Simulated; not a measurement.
## How far PBE-D3(BJ) and r2SCAN+rVV10 part for PbI2, biaxial strain −4.70 %, plane normal [001], relaxed out of plane

Take PbI2 in the CdI2 type structure (space group P-3m1, No. 164; a = 4.559 Å, c = 6.973 Å) as the base. Axes: x lies along a and z along c of the hexagonal cell.

(Cell as relaxed with PBE-D3(BJ).)

Levels (PAW): PBE-D3(BJ) (420 eV, spin-orbit coupling left out); r2SCAN+rVV10 (500 eV, no spin-orbit coupling).

Each level relaxes its own structure.

```csv
base,PBE-D3(BJ),r2SCAN+rVV10
volume per atom,41.84 Å³,42.34 Å³
lattice parameter a,4.559 Å,4.560 Å
band gap,2.18 eV,2.58 eV
```

It is then changed as follows: biaxial strain −4.70 %, plane normal [001], relaxed out of plane (Cartesian); in-plane vectors clamped, the third vector and the atoms free.

```json
[
 {"quantity": "hole mass", "PBE-D3(BJ)": "0.35 mₑ along k, 0.87 mₑ across (at A)", "r2SCAN+rVV10": "___"},
 {"quantity": "band gap", "PBE-D3(BJ)": "2.28 eV", "r2SCAN+rVV10": "___"},
 {"quantity": "pressure (mean of the normal stresses, compression positive)", "PBE-D3(BJ)": "0.97 GPa", "r2SCAN+rVV10": "___"}
]
```

Given the PBE-D3(BJ) results, estimate those of r2SCAN+rVV10.


- hole mass, r2SCAN+rVV10: 0.37 mₑ along k, 1.3 mₑ across (at A)
- band gap, r2SCAN+rVV10: 2.71 eV
- pressure (mean of the normal stresses, compression positive), r2SCAN+rVV10: 1.07 GPa

PBE-D3(BJ)'s band gap lies 0.43 eV below r2SCAN+rVV10's; PBE-D3(BJ)'s pressure lies 0.10 GPa below r2SCAN+rVV10's. Neither level is exact; r2SCAN+rVV10 is the comparison here, not a measurement.

With I and Pb present, leaving out spin-orbit coupling can change the band edges. Masses are band curvatures over ±0.01 Å⁻¹ around the edge. Along k means along the line from Γ to the band edge. Stability against distortions was not tested.
